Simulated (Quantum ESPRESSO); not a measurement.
A self-consistent single point of CaMoO4 (I4_1/a, 12 atoms in the cell) with Quantum ESPRESSO.

Method: LDA (PZ), GBRV 1.5 ultrasoft (LDA) pseudopotentials (plane waves; Quantum ESPRESSO 7.5).

```
CELL_PARAMETERS angstrom
     -2.61180     2.61180     5.71425
      2.61180    -2.61180     5.71425
      2.61180     2.61180    -5.71425
ATOMIC_POSITIONS crystal
  Ca 0.75000 0.25000 0.50000
  Ca 0.00000 0.00000 0.00000
  Mo 0.25000 0.75000 0.50000
  Mo 0.50000 0.50000 0.00000
  O  0.57776 0.98246 0.89142
  O  0.73246 0.34104 0.90470
  O  0.09104 0.68634 0.10858
  O  0.43634 0.82776 0.09530
  O  0.17224 0.26754 0.60858
  O  0.01754 0.90896 0.59530
  O  0.65896 0.56366 0.39142
  O  0.31366 0.42224 0.40470
```

Reference input (self-consistent single point, DFT, LDA (PZ), plane waves, GBRV 1.5 ultrasoft (LDA) pseudopotentials): ecutwfc = 40 Ry; ecutrho = 320 Ry; occupations = smearing; smearing = marzari-vanderbilt; degauss = 0.0036749 Ry; potentials = {Ca: ca_lda_v1.uspp.F.UPF, Mo: mo_lda_v1.uspp.F.UPF, O: o_lda_v1.2.uspp.F.UPF}; K_POINTS = automatic 5 5 5 0 0 0; conv_thr = 1e-09 Ry; mixing_beta = 0.3. This run's input differs from it in these lines:

```diff
@@ -12,4 +12,4 @@
   ntyp = 3
-  ecutwfc = 40
-  ecutrho = 320
+  ecutwfc = 16
+  ecutrho = 128
   occupations = 'smearing'
```

Output (repeated stretches shortened):

```
     Self-consistent Calculation

     iteration #  1     ecut=    16.00 Ry     beta= 0.30

     total energy              =    -682.79196534 Ry
     estimated scf accuracy    <       1.54345219 Ry

     iteration #  2     ecut=    16.00 Ry     beta= 0.30

     total energy              =    -682.92550841 Ry
     estimated scf accuracy    <       0.43430886 Ry

     iteration #  3     ecut=    16.00 Ry     beta= 0.30

     negative rho (up, down):  2.417E-04 0.000E+00

     total energy              =    -682.87039122 Ry
     estimated scf accuracy    <       0.17727905 Ry

   [... 7 blocks of this kind left out ...]

     iteration # 11     ecut=    16.00 Ry     beta= 0.30

     negative rho (up, down):  2.101E-04 0.000E+00

     total energy              =    -682.87791140 Ry
     estimated scf accuracy    <       0.00000002 Ry

     iteration # 12     ecut=    16.00 Ry     beta= 0.30

     negative rho (up, down):  2.101E-04 0.000E+00
     End of self-consistent calculation

     the Fermi energy is    10.1537 ev

!    total energy              =    -682.87791155 Ry
     estimated scf accuracy    <          4.5E-10 Ry
     smearing contrib. (-TS)   =      -0.00000000 Ry
     internal energy E=F+TS    =    -682.87791155 Ry

     convergence has been achieved in  12 iterations

     negative rho (up, down):  2.101E-04 0.000E+00

     Forces acting on atoms (cartesian axes, Ry/au):

     atom    1 type  1   force =    -0.00000000    0.00000000    0.00000000
     atom    2 type  1   force =    -0.00000000   -0.00000000   -0.00000000
     atom    3 type  2   force =    -0.00000000    0.00000000   -0.00000000
     atom    4 type  2   force =     0.00000000    0.00000000    0.00000000
     atom    5 type  3   force =     0.03161088    0.04810583    0.03327440
   [... lines left out ...]
     Total force =     0.188055     Total SCF correction =     0.000030
   [... lines left out ...]

     negative rho (up, down):  2.101E-04 0.000E+00
          total   stress  (Ry/bohr**3)                   (kbar)     P=    -2043.03
  -0.01384827   0.00000000   0.00000000        -2037.15        0.00        0.00
   0.00000000  -0.01384827   0.00000000            0.00    -2037.15        0.00
  -0.00000000   0.00000000  -0.01396819           -0.00        0.00    -2054.79

   JOB DONE.
```

The run converged in 12 iterations. Against the reference run the free energy rises by 6.05 eV/atom, the pressure goes from -4.45 to -204.3 GPa, the largest force goes from 0.172 to 1.709 eV/Å and the gap on the mesh goes from 3.416 to 3.395 eV. The full log also holds: “c_bands:  1 eigenvalues not converged”.

The starting cell comes from a database of published, mostly measured structures (it also holds non-ambient and calculated ones), without a prior relaxation at this level. The largest force of 1.709 eV/Å comes mostly from the lowered cutoff, not from the geometry: at 40 Ry it is 0.172 eV/Å. The pressure at the lowered cutoff likewise carries the error of an incomplete plane-wave basis.

Cost on one core of a shared machine: roughly 80 s.
